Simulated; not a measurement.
Pb2Au, element substitutions

Base system: Pb$_{2}$Au (space group I4/mcm, No. 140).

```cif
data_Au4Pb8
_chemical_formula_sum 'Pb8 Au4'
_space_group_name_H-M_alt 'I4/mcm'
_space_group_IT_number 140
_space_group_name_Hall '-I 4 2c'
_cell_length_a 7.32436
_cell_length_b 7.32436
_cell_length_c 5.67460
_cell_angle_alpha 90.000
_cell_angle_beta 90.000
_cell_angle_gamma 90.000
loop_
_atom_site_label
_atom_site_type_symbol
_atom_site_symmetry_multiplicity
_atom_site_Wyckoff_symbol
_atom_site_fract_x
_atom_site_fract_y
_atom_site_fract_z
_atom_site_occupancy
Pb1 Pb 8 h 0.15957 0.34043 0.00000 1
Au1 Au 4 a 0.00000 0.00000 0.25000 1
```
(The calculation used a cell of 6 atoms; values per cell refer to that cell.)

Each row replaces one element on all its sites; cell and atoms are relaxed.

The values are results of PBEsol (plane waves to 420 eV, PAW, without spin-orbit coupling), not measurements.

```csv
change,volume per atom,c/a ratio
base,25.37 Å³,0.775
Au → Hg,28.02 Å³,0.801
Au → P,25.54 Å³,0.819
Pb → Tl,24.30 Å³,0.777
```

Stability against distortions was not tested. As relaxed here, HgPb2 and Pb2P are hypothetical phases, not in the database extracts checked. The base started in Ibam and relaxed to I4/mcm at this level. The final runs are not spin-polarised.

The program is a quantum-chemistry and plane-wave code.
